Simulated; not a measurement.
The reference is BeTe in the zinc blende structure (space group F-43m, No. 216; a = 5.6635 Å). Axes: x, y, z lie along the cube axes.

All numbers come from Kohn–Sham DFT with the PBE functional, run with PAW and 420 eV plane waves, no SOC.

Strains are applied to the cell and any free atomic positions relax.

One change was made to it. Results:

```json
[
 {"quantity": "valence-band top at Γ (three highest levels, from the VBM)", "base": "0.00, 0.00, 0.00 eV", "after": "0.00, -0.03, -0.03 eV"},
 {"quantity": "smallest direct gap", "base": "3.64 eV", "after": "3.61 eV"},
 {"quantity": "shortest interatomic distance", "base": "245.2 pm", "after": "244.8 pm"}
]
```

### Question
What was done to the base?
(A) uniaxial strain ε_zz = −3.00 %
(B) uniaxial strain ε_zz = −0.50 %
(C) uniaxial strain ε_zz = −2.00 %
(D) uniaxial strain ε_zz = +0.50 %

### Answer
B, uniaxial strain ε_zz = −0.50 %. For comparison, the valence-band top at Γ in the other runs: uniaxial strain ε_zz = −3.00 % gives 0.00, -0.16, -0.16 eV; uniaxial strain ε_zz = +0.50 % gives 0.00, 0.00, -0.03 eV; uniaxial strain ε_zz = −2.00 % gives 0.00, -0.11, -0.11 eV.

Spin-orbit coupling, missing from the scalar runs, can matter with Te. No phonon test of stability was made.
